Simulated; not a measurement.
Start of a relaxation of (MgSe)7/(CdS)7 zinc blende (110) superlattice on Ge (MgSe and CdS held in this type, which need not be the stable form) (the substrate's cell is 0.3 % off cubic on its mesh, so the two in-plane strains differ):

```xyz
28
Lattice="4.0776 0.0000 0.0000 0.0000 5.7506 0.0000 0.0000 0.0000 30.3126" Properties=species:S:1:pos:R:3 pbc="T T T"
Mg     0.0000     0.0000     0.0000
Se     2.0388     1.4377     0.0000
Mg     2.0388     2.8753     2.1832
Se     0.0000     4.3130     2.1832
Mg     0.0000     0.0000     4.3665
Se     2.0388     1.4377     4.3665
Mg     2.0388     2.8753     6.5497
Se     0.0000     4.3130     6.5497
Mg     0.0000     0.0000     8.7330
Se     2.0388     1.4377     8.7330
Mg     2.0388     2.8753    10.9162
Se     0.0000     4.3130    10.9162
Mg     0.0000     0.0000    13.0994
Se     2.0388     1.4377    13.0994
Cd     2.0388     2.8753    15.2646
S      0.0000     4.3130    15.2646
Cd     0.0000     0.0000    17.4118
S      2.0388     1.4377    17.4118
Cd     2.0388     2.8753    19.5589
S      0.0000     4.3130    19.5589
Cd     0.0000     0.0000    21.7060
S      2.0388     1.4377    21.7060
Cd     2.0388     2.8753    23.8532
S      0.0000     4.3130    23.8532
Cd     0.0000     0.0000    26.0003
S      2.0388     1.4377    26.0003
Cd     2.0388     2.8753    28.1474
S      0.0000     4.3130    28.1474
```

These are PBE (plane waves to 420 eV, PAW) values and carry that method's errors. No spin–orbit coupling. Its k-point mesh 6×4×1, Fermi–Dirac width 0.01 eV.

Held fixed: cell quantities a, b, angles; free forces relaxed under 0.02 eV/Å.

Problem. What does it relax into, and how much energy is released?

Solution. The energy falls by 0.333 eV, and the end has space group Pmm2, which the start had and the run cannot lower.

```xyz
28
Lattice="4.0776 0.0000 0.0000 0.0000 5.7506 0.0000 0.0000 0.0000 30.4828" Properties=species:S:1:pos:R:3 pbc="T T T"
Mg     0.0000    -0.1067    -0.0623
Se     2.0388     1.4193     0.0115
Mg     2.0388     2.7895     2.1939
Se     0.0000     4.3227     2.1655
Mg     0.0000    -0.0937     4.3766
Se     2.0388     1.4403     4.3881
Mg     2.0388     2.7856     6.5865
Se     0.0000     4.3201     6.5865
Mg     0.0000    -0.0937     8.7963
Se     2.0388     1.4403     8.7849
Mg     2.0388     2.7895    10.9791
Se     0.0000     4.3227    11.0074
Mg     0.0000    -0.1067    13.2353
Se     2.0388     1.4193    13.1614
Cd     2.0388     2.8804    15.3751
S      0.0000     4.3996    15.3463
Cd     0.0000     0.0097    17.5064
S      2.0388     1.5198    17.5271
Cd     2.0388     2.8899    19.6775
S      0.0000     4.4009    19.6685
Cd     0.0000     0.0107    21.8279
S      2.0388     1.5219    21.8279
Cd     2.0388     2.8899    23.9783
S      0.0000     4.4009    23.9873
Cd     0.0000     0.0097    26.1494
S      2.0388     1.5198    26.1287
Cd     2.0388     2.8804    28.2806
S      0.0000     4.3996    28.3095
```
